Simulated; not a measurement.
Consider a periodic stack without vacuum, fcc Cu (1 1 1) on 4H silicon carbide (0 0 1) (film strained to the substrate, faces as cut): substrate slab Si24C24, film Cu20, surface cells [[-1, 1], [-2, -1]] and [[0, -2], [2, -2]], film strained by +4.4 and +4.4 %, faces C/Si and Cu/Cu as cut (like faces can put a slab off its formula). Its start:

```
CELL_PARAMETERS angstrom
      5.35889    -0.00031     0.05297
      2.67909     4.64049     0.09597
     -0.81394    -1.47729    30.51789
ATOMIC_POSITIONS crystal
  Si 0.66752 0.74270 0.04829
  Si 0.33620 0.40839 0.04842
  Si 0.00173 0.07744 0.04835
  Si 0.66675 0.77904 0.21448
  Si 0.33338 0.44570 0.21449
  Si 0.00005 0.11233 0.21447
  Si 0.66789 0.42719 0.13165
  Si 0.33432 0.09373 0.13164
  Si 0.00110 0.76035 0.13150
  Si 0.99880 0.46471 0.29741
  Si 0.66550 0.13139 0.29742
  Si 0.33216 0.79810 0.29741
  C  0.66745 0.75632 0.11114
  C  0.33550 0.42192 0.11116
  C  0.00112 0.08956 0.11118
  C  0.66583 0.79343 0.27686
  C  0.33245 0.46010 0.27687
  C  0.99911 0.12668 0.27685
  C  0.66702 0.44125 0.19422
  C  0.33360 0.10789 0.19422
  C  0.00042 0.77433 0.19413
  C  0.00230 0.40699 0.02949
  C  0.67120 0.06951 0.02853
  C  0.33321 0.73866 0.02921
  Si 0.66413 0.81736 0.38029
  Si 0.33079 0.48404 0.38026
  Si 0.99744 0.15073 0.38030
  Si 0.66122 0.85565 0.54604
  Si 0.32776 0.52203 0.54624
  Si 0.99468 0.18878 0.54599
  Si 0.66240 0.50333 0.46323
  Si 0.32940 0.17014 0.46321
  Si 0.99626 0.83635 0.46322
  Si 0.99031 0.54106 0.63008
  Si 0.66228 0.20603 0.63004
  Si 0.32669 0.87596 0.63005
  C  0.66304 0.83195 0.44268
  C  0.32968 0.49862 0.44260
  C  0.99633 0.16532 0.44269
  C  0.66003 0.86975 0.60826
  C  0.32669 0.53641 0.60910
  C  0.99378 0.20262 0.60816
  C  0.66107 0.51771 0.52581
  C  0.32827 0.18466 0.52576
  C  0.99530 0.85052 0.52578
  C  0.99774 0.47942 0.35997
  C  0.66447 0.14607 0.35997
  C  0.33110 0.81282 0.35997
  Cu 0.82275 0.53961 0.70311
  Cu 0.30981 0.53789 0.69712
  Cu 0.79782 0.05453 0.70360
  Cu 0.31103 0.02551 0.70445
  Cu 0.46999 0.22457 0.76931
  Cu 0.97602 0.21855 0.77093
  Cu 0.48080 0.71245 0.76947
  Cu 0.98072 0.72137 0.76857
  Cu 0.14493 0.89312 0.83566
  Cu 0.64555 0.90037 0.83488
  Cu 0.14097 0.40135 0.83559
  Cu 0.63983 0.40026 0.83623
  Cu 0.80358 0.58879 0.90165
  Cu 0.30436 0.57111 0.90257
  Cu 0.81854 0.07723 0.90209
  Cu 0.31204 0.07486 0.90069
  Cu 0.49792 0.23235 0.96765
  Cu 0.98322 0.28176 0.96685
  Cu 0.45791 0.75055 0.96713
  Cu 0.97451 0.76693 0.97235
```

The start was prepared with a machine-learned potential and then four earlier steps of this PBE relaxation, so it already lies near the result, which is one local minimum, with the in-plane cell held and forces under 0.04 eV/Å; the film can end far from its bulk form.

The numbers are results of PBE (plane waves to 420 eV, PAW), not measurements. Spin–orbit coupling is left out; the runs are not spin-polarised; PBE gaps are too small against experiment. Its k-point mesh 6×6×1, Fermi–Dirac width 0.05 eV.

### Question
Predict the relaxed interface.

### Answer
The interface area is 24.9 Å² and the period is 30.53 Å. The gaps between the outermost planes at the two interfaces is 2.04 and 1.71 Å. The Cu–Si contacts across the interfaces within 1.22 times the sum of covalent radii comes out as 12, mean 2.68 Å. The C–Cu contacts across the interfaces within 1.22 times the sum of covalent radii is 6, mean 2.25 Å. The estimate of the barrier is withheld, since the two interfaces are unlike and the slope of the mean potential energy in the substrate comes out as -2.8 MV/cm × e.
